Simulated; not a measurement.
**N on the 1x1 (111) surface of rock-salt TiN (cut with top plane Ti), one in a 2x1 cell, started at the site 'bridge Ti-Ti (span 3.0 Å)'**

Host crystal: rock-salt TiN, a metal or without a clear band gap (PBE).

Level of theory: PBE (plane waves to 420 eV, PAW).

Set-up: 15 atoms, 7.2 Å thick at the start under the adsorbate (thin: gaps and levels are the slab's own); mesh 5x10x1; 0.1 eV smearing; dipole correction on; 6 atoms held, the rest relaxed; symmetry of the start imposed; no spin, no spin-orbit, no U, no dispersion correction. At the end it is bonded to 3 Ti. In PBE it is, or lies within 0.03 eV of, the lowest of the starts that converged.

```json
{
  "adsorption energy against ½ N2(g)": "-2.26 eV",
  "work_function_of_the_top_face": "5.12 eV",
  "change_of_the_work_function": "0.48 eV",
  "change_of_the_step_from_the_bottom_to_the_top_vacuum_level_against_the_clean_slab": "0.49 eV",
  "energy_released_by_relaxation": "3.82 eV",
  "height of the binding atom over the mean of the host atoms within 0.3 Å of the top one": "0.995 Å",
  "nearest_host_atoms_of_the_binding_atom (each atom of the cell listed once, at its shortest distance; the third Ti neighbour is a periodic image of a listed one)": "Ti at 1.92 Å, Ti at 1.93 Å, N at 2.82 Å",
  "largest_move_of_a_host_atom": "0.25 Å",
  "note": "in the relaxation the adsorbate left its starting site by 1.0 Å",
  "cost": "around 5 core-minutes (rough)"
}
```

A negative adsorption energy means that the adsorbate is more stable on the surface than in its reference.
